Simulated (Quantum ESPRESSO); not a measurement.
A self-consistent single point of Ti3O5 (C2/m, 16 atoms in the cell) with Quantum ESPRESSO

Method of the run: PBEsol, SSSP 1.1.2 efficiency (PBE) pseudopotentials (plane waves; Quantum ESPRESSO).

This input was run:

```fortran
&control
 calculation = 'scf',
 prefix = 'run',
 outdir = './tmp/',
 pseudo_dir = './',
 tprnfor = .true.,
 tstress = .true.,
/
&system
 ibrav = 0,
 nat = 16,
 ntyp = 2,
 ecutwfc = 55,
 ecutrho = 440,
 occupations = 'smearing',
 smearing = 'marzari-vanderbilt',
 degauss = 0.0073499,
 input_dft = 'pbesol',
/
&electrons
 conv_thr = 1.0d-9,
 mixing_beta = 0.7,
/
ATOMIC_SPECIES
O     15.9990  O.pbe-n-kjpaw_psl.0.1.UPF
Ti    47.8670  ti_pbe_v1.4.uspp.F.UPF
CELL_PARAMETERS angstrom
   4.8760000000    -1.9010000000     0.0000000000
   4.8760000000     1.9010000000     0.0000000000
  -0.3163450000     0.0000000000     9.4366990000
ATOMIC_POSITIONS alat
O     1.7662619183    0.0000000000    0.2848968834
O     0.0366834279    0.0000000000    1.5182479482
O     1.5870404515    0.0000000000    0.7951868707
O     0.2159048947    0.0000000000    1.0079579609
Ti    0.0781330929    0.0000000000    0.6597706939
Ti    1.7248122534    0.0000000000    1.1433741377
O     0.4342680423    0.0000000000    0.4417704837
O     1.3686773040    0.0000000000    1.3613743479
Ti    1.4347037437    0.0000000000    0.4812593556
Ti    0.3682416025    0.0000000000    1.3218854761
Ti    0.2358545141    0.0000000000    0.0793383726
Ti    1.5670908321    0.0000000000    1.7238064590
O     1.0748203741    0.0000000000    0.6220849669
O     0.7281249722    0.0000000000    1.1810598647
O     1.2560261259    0.0000000000    0.1081886899
O     0.5469192204    0.0000000000    1.6949561417
K_POINTS automatic
6 6 3  0 0 0
```

Output (repeated stretches shortened):

```
     file O.pbe-n-kjpaw_psl.0.1.UPF: wavefunction(s)  2P renormalized

     Message from routine setup:
     using ibrav=0 with symmetry is DISCOURAGED, use correct ibrav instead
     G-vector sticks info
     --------------------
     sticks:   dense  smooth     PW     G-vecs:    dense   smooth      PW
     Sum        2311    1159    351               183873    65095   10829

     bravais-lattice index     =            0
     lattice parameter (alat)  =       9.8898  a.u.
     unit-cell volume          =    1180.5721 (a.u.)^3
     number of atoms/cell      =           16
     number of atomic types    =            2
     number of electrons       =       132.00
     number of Kohn-Sham states=           79
     kinetic-energy cutoff     =      55.0000  Ry
     charge density cutoff     =     440.0000  Ry
     scf convergence threshold =      1.0E-09
     mixing beta               =       0.7000
     number of iterations used =            8  plain     mixing
     Exchange-correlation= PBESOL
                           (   1   4  10   8   0   0   0)

     crystal axes: (cart. coord. in units of alat)
               a(1) = (   0.931696  -0.363239   0.000000 )
               a(2) = (   0.931696   0.363239   0.000000 )
               a(3) = (  -0.060447   0.000000   1.803145 )

     reciprocal axes: (cart. coord. in units 2 pi/alat)
               b(1) = (  0.536656 -1.376504  0.017990 )
               b(2) = (  0.536656  1.376504  0.017990 )
               b(3) = ( -0.000000  0.000000  0.554587 )

     ./O.pbe-n-kjpaw_psl.0.1.UPF
     Pseudo is Projector augmented-wave + core cor, Zval =  6.0
     Shape of augmentation charge: BESSEL
     Using radial grid of 1095 points,  4 beta functions with:
     Q(r) pseudized with 0 coefficients

     ./ti_pbe_v1.4.uspp.F.UPF
     Pseudo is Ultrasoft + core correction, Zval = 12.0
     Using radial grid of  851 points,  6 beta functions with:
   [... lines left out ...]
        10        Ti     tau(  10) = (   0.3682416   0.0000000   1.3218855  )
        11        Ti     tau(  11) = (   0.2358545   0.0000000   0.0793384  )
        12        Ti     tau(  12) = (   1.5670908   0.0000000   1.7238065  )
        13        O      tau(  13) = (   1.0748204   0.0000000   0.6220850  )
        14        O      tau(  14) = (   0.7281250   0.0000000   1.1810599  )
        15        O      tau(  15) = (   1.2560261   0.0000000   0.1081887  )
        16        O      tau(  16) = (   0.5469192   0.0000000   1.6949561  )

     number of k points=    34  Marzari-Vanderbilt smearing, width (Ry)=  0.0073
                       cart. coord. in units 2pi/alat
        k(    1) = (   0.0000000   0.0000000   0.0000000), wk =   0.0185185
        k(    2) = (   0.0000000   0.0000000   0.1848622), wk =   0.0370370
        k(    3) = (   0.0894426   0.2294173   0.0029984), wk =   0.0740741
   [... 31 lines left out ...]

     Dense  grid:   183873 G-vectors     FFT dimensions: (  72,  72, 120)

     Smooth grid:    65095 G-vectors     FFT dimensions: (  48,  48,  90)

     Initial potential from superposition of free atoms

     starting charge     125.9997, renormalised to     132.0000

     negative rho (up, down):  8.597E-03 0.000E+00
     Self-consistent Calculation

     iteration #  1     ecut=    55.00 Ry     beta= 0.70
     Davidson diagonalization with overlap
     ethr =  1.00E-02,  avg # of iterations =  2.0

     negative rho (up, down):  9.767E-03 0.000E+00

     total energy              =   -1126.58158912 Ry
     estimated scf accuracy    <       2.71667447 Ry

     iteration #  2     ecut=    55.00 Ry     beta= 0.70
     Davidson diagonalization with overlap
     ethr =  2.06E-03,  avg # of iterations =  7.0

     negative rho (up, down):  7.316E-03 0.000E+00

     total energy              =   -1113.40467367 Ry
     estimated scf accuracy    <     201.33804288 Ry

     iteration #  3     ecut=    55.00 Ry     beta= 0.70
     Davidson diagonalization with overlap
     ethr =  2.06E-03,  avg # of iterations =  7.5

     negative rho (up, down):  5.530E-03 0.000E+00

     total energy              =   -1125.77676070 Ry
     estimated scf accuracy    <      31.48356148 Ry

   [... 16 blocks of this kind left out ...]

     iteration # 20     ecut=    55.00 Ry     beta= 0.70
     Davidson diagonalization with overlap
     ethr =  3.04E-12,  avg # of iterations =  2.0

     negative rho (up, down):  6.613E-03 0.000E+00

     total energy              =   -1128.28770385 Ry
     estimated scf accuracy    <          1.5E-09 Ry

     iteration # 21     ecut=    55.00 Ry     beta= 0.70
     Davidson diagonalization with overlap
     ethr =  1.17E-12,  avg # of iterations =  2.0

     negative rho (up, down):  6.613E-03 0.000E+00
     End of self-consistent calculation

          k = 0.0000 0.0000 0.0000 (  8127 PWs)   bands (ev):

   -46.8094 -46.8078 -46.5615 -46.5298 -46.4910 -46.4710 -23.3228 -23.3108
   -23.2287 -23.2243 -23.1270 -23.1197 -23.0719 -23.0714 -23.0318 -22.9852
   -22.9677 -22.9549 -22.8080 -22.7180 -22.7075 -22.6315 -22.6285 -22.4247
    -9.0233  -8.4904  -8.1722  -8.0273  -7.8438  -7.8228  -7.7401  -7.5657
    -7.3810  -7.3655   4.3159   4.3654   4.5663   4.7036   4.8193   4.8944
     5.0675   5.1454   5.2647   5.4141   5.4535   5.6725   5.7813   5.8793
     6.0449   6.3144   6.4120   6.4183   6.6987   7.0653   7.0692   7.1168
     7.1569   7.5096   7.5371   7.7800   7.8060   7.9035   8.1738   8.3052
    10.8490  11.3369  11.8087  11.8830  11.9883  12.2809  12.4301  12.5214
    12.6063  12.8487  12.8825  13.0783  13.1147  13.2675  13.3011

          k = 0.0000 0.0000 0.1849 (  8173 PWs)   bands (ev):

   -46.8090 -46.8082 -46.5614 -46.5302 -46.4903 -46.4714 -23.3215 -23.3150
   -23.2285 -23.2244 -23.1314 -23.1150 -23.0719 -23.0714 -23.0188 -22.9852
   -22.9826 -22.9549 -22.7856 -22.7352 -22.7050 -22.6376 -22.6256 -22.4246
    -8.9618  -8.6202  -8.1057  -8.0145  -7.8672  -7.8558  -7.7014  -7.5419
    -7.3998  -7.3629   4.1232   4.3754   4.6367   4.7003   4.8277   4.9619
     5.1430   5.1446   5.2254   5.4682   5.5175   5.7118   5.7414   5.8711
     6.0203   6.2099   6.4692   6.4795   6.6967   6.9980   7.0207   7.1462
     7.3062   7.4491   7.5972   7.6106   7.9061   7.9391   8.1346   8.1490
    11.0867  11.4470  11.6411  11.7804  11.8550  12.0985  12.5506  12.6175
    12.6429  12.7537  12.8766  13.0004  13.1979  13.3266  13.3777

   [... 32 blocks of this kind left out ...]

     the Fermi energy is    11.6516 ev

!    total energy              =   -1128.28770385 Ry
     estimated scf accuracy    <          1.4E-10 Ry
     smearing contrib. (-TS)   =      -0.00032598 Ry
     internal energy E=F+TS    =   -1128.28737787 Ry

     The total energy is F=E-TS. E is the sum of the following terms:
     one-electron contribution =    -391.45939562 Ry
     hartree contribution      =     259.21000279 Ry
   [... lines left out ...]
     atom    5 type  2   force =     0.00369666    0.00000000   -0.01690453
     atom    6 type  2   force =    -0.00369666    0.00000000    0.01690453
     atom    7 type  1   force =    -0.01071867    0.00000000   -0.00081667
     atom    8 type  1   force =     0.01071867    0.00000000    0.00081667
     atom    9 type  2   force =    -0.00158542    0.00000000   -0.02454070
     atom   10 type  2   force =     0.00158542    0.00000000    0.02454070
     atom   11 type  2   force =     0.00421133   -0.00000000    0.00612906
     atom   12 type  2   force =    -0.00421133    0.00000000   -0.00612906
     atom   13 type  1   force =     0.00015884    0.00000000   -0.00113061
     atom   14 type  1   force =    -0.00015884    0.00000000    0.00113061
     atom   15 type  1   force =    -0.00257056    0.00000000   -0.00971972
     atom   16 type  1   force =     0.00257056    0.00000000    0.00971972

     Total force =     0.079451     Total SCF correction =     0.000024

     negative rho (up, down):  6.613E-03 0.000E+00
          total   stress  (Ry/bohr**3)                   (kbar)     P=      -46.26
  -0.00033357   0.00000000   0.00017077          -49.07        0.00       25.12
   0.00000000  -0.00022540   0.00000000            0.00      -33.16        0.00
   0.00017077   0.00000000  -0.00038436           25.12        0.00      -56.54

   JOB DONE.
```

The run converged in 21 iterations.

The starting cell comes from a database of published, mostly measured structures (it also holds non-ambient and calculated ones), without a prior relaxation at this level. Spin polarisation is off, so a magnetic state, if there is one, cannot be reached. With a pressure of about -5 GPa the cell is away from its equilibrium volume at this level. The off-diagonal stress (25.12 kbar) is not to be relied on: shear stresses with PAW files are subject to a known fault in this code.

Cost on one core of a shared machine: roughly 20 min.
